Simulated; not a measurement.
Start from W in the bcc (W type) structure (space group Im-3m, No. 229; a = 3.184 Å; relaxed with 0.1 eV smearing). Axes: x, y, z lie along the cube axes.

Method: PBE, PAW, 420 eV (no SOC).

One thing is altered: tensile biaxial strain of 1.00 % in the plane normal to [001], as in epitaxy on a mismatched substrate; the out-of-plane cell vector and the atoms relax.

### Question
What happens to the in-plane stress, ratio −ε⊥/ε∥ and energy relative to the base?

### Answer
The mean in-plane stress (compression positive) comes out as -5.4 GPa; the ratio −ε⊥/ε∥ is 0.76; the energy grows by 5.5 meV/atom.

Stability against distortions was not tested. All final runs are without spin polarisation.
